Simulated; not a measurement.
An input for TiSe2 alone, frozen as in the stack (TiSe2 octahedral (1T)):

Input:
```yaml
crystal:
  lattice:
    - [3.48297304, 0.0, 0.0]
    - [-1.74148652, 3.016343133, 0.0]
    - [0.0, 0.0, 27.3]
  atoms:
    - { symbol: Se, position: [0.333333333, 0.666666667, 0.579199791] }
    - { symbol: Ti, position: [0.0, 0.0, 0.636811133] }
    - { symbol: Se, position: [0.666666667, 0.333333333, 0.694474588] }
  symmetry: { detect: true }
basis:
  ecutwfc: 420
  ecutrho_ratio: 4
  xc_grid: 2
kpoints:
  mp_grid: { grid: [15, 15, 1] }
hamiltonian:
  xc: pbe
  dispersion: none
  pseudopotentials: { kind: paw }
scf:
  n_extra_bands: 15
  occupations: { method: fermi_dirac, width: 0.05 }
output:
  forces: true
  eigenvalues: true
efield:
  axis: 3
  dipole_correction: true
```

The numbers are results of PBE (plane waves to 420 eV, PAW), not measurements. Spin–orbit coupling is left out; the runs are not spin-polarised. Its k-point mesh 15×15×1, Fermi–Dirac width 0.05 eV. A dipole correction is on.

What does the end of the output print (band table and long remarks left out, numbers rounded to eight decimals)?


```
SCF converged after 7 iterations
an eigenvalue changed by more than its tolerance at an iteration that met the thresholds in force, so the SCF went on 1 time …
Free energy (F): -13441.179093 eV
Harris-Foulkes:  -13441.179093 eV  (|F-HF|=2.62e-8)
Internal energy: -13441.172000 eV  (E = F + TS)
E sigma→0 (E₀):  -13441.175547 eV
Entropy (-TS):   -0.007093 eV (-2.364 meV/atom)
Fermi energy:    -1.910566 eV
Dipole field:    D = -0.000079 V/Å  (p = -0.000125 e·Å, saw-weighted, corrected)
Work function:   Φ+ = 5.2862 eV   Φ− = 5.2840 eV
Levels:          The Fermi level and band energies are counted from a zero that moves with the ramp; work functions are not
--- Per-component energies (eV) ---
  E_band       = -1427.729078
  E_kinetic    = 509.341128
  E_local      = -56489.230502  (includes V_loc(G=0)·N_el)
  E_nonlocal   = -1185.142516
  E_hartree    = 27893.800189
  E_xc         = -306.832526
  E_vxc        = -319.495920  (∫ρ·V_xc dr)
  E_paw        = -4868.910843  (= ΣΔE_a)
  E_vpaw       = 269.196975  (= ΣTr[D̂ρ^β])
  E_aug_tail   = -0.001084  (compensation charges beyond the density's cutoff)
  E_efield     = 0.000000  (sawtooth field / dipole correction)
  E_vefield    = -0.000001  (∫n·V_field dr)
  E_ewald      = 21005.804154
  E_smearing   = -0.007093  (= −TS)
  E_closure    = 0.000000  (closes the sum)
  Σ components = -13441.179093   (vs F -13441.179093, Δ=0.00e0)
--- Forces (eV/Å), atoms counted from 1 ---
  atom   1  Se    0.00000000     0.00000000    -0.00490620
  atom   2  Ti    0.00000000     0.00000000     0.00897174
  atom   3  Se     0.00000000    0.00000000    -0.00407085
  max |Σ_I F_I| component: 5.31e-6 eV/Å
```

Cost: roughly 25 core-seconds.
